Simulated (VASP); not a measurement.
# BP: transverse stress against strain

BP (zinc blende, F-43m, 11.312 Å³/atom and stress up to 0.02 GPa in the relaxed cell, cube axes along x, y and z) under an equal strain ε along x and y, with z held. LDA in VASP (plane waves, PAW), 600 eV, 12×12×12 Γ-centred mesh, Gaussian smearing 0.05 eV; ions are relaxed, or left where forces stay under 0.02 eV/Å, within the symmetry of each cell. Stress is positive for a compressed cell.

Here s stands for strain and y for stress zz.

```
strain (%)  stress zz (GPa)
----------  ---------------
-3.00                     ?
-1.50                  2.70
-1.00                  1.75
-0.50                  0.84
0.00                  -0.02
0.50                  -0.83
1.00                  -1.61
1.50                  -2.35
```

Q: Fit y against s with a straight line, and predict the withheld value at s = -3.00.

A: Means: s 0, y 0.069. About the means, the sum of products is -11.770 and the sum of squares of s is 7.0000; the slope is their ratio. Least squares gives y = 0.069 - 1.6814·s. Residuals (row less fit): 0.109, 0.000, -0.070, -0.089, -0.058, 0.002, 0.103; standard error 0.088 (degrees of freedom: 5). The slope gives the elastic constant 2C12 = 168 ± 3 GPa (± standard error of the fit, which holds the terms cut off). At the withheld row, y = 0.069 - 1.6814 × (-3.0) = 5.113 GPa. The calculation gives 5.84 GPa, 0.727 GPa above the prediction (8.9 % of the range of y in the table). The row lies outside the fitted rows, so this is an extrapolation. From the scatter of the fitted rows alone, a prediction at this place has a standard error of 0.137 GPa, so the miss is 5.3 times that.

A polynomial of degree 2 through the 12 other runs of the series gives 5.80 there, so most of the miss is curvature that the fit leaves out. Rows are the converged runs of the series near zero and its far end, less any whose ions stayed unrelaxed beside relaxed ones; series whose fitted rows scatter by over a few per cent of the range, as at a crossing or softening among them, aren't shown in this form. Most that stay on the fit to the last digits aren't either.
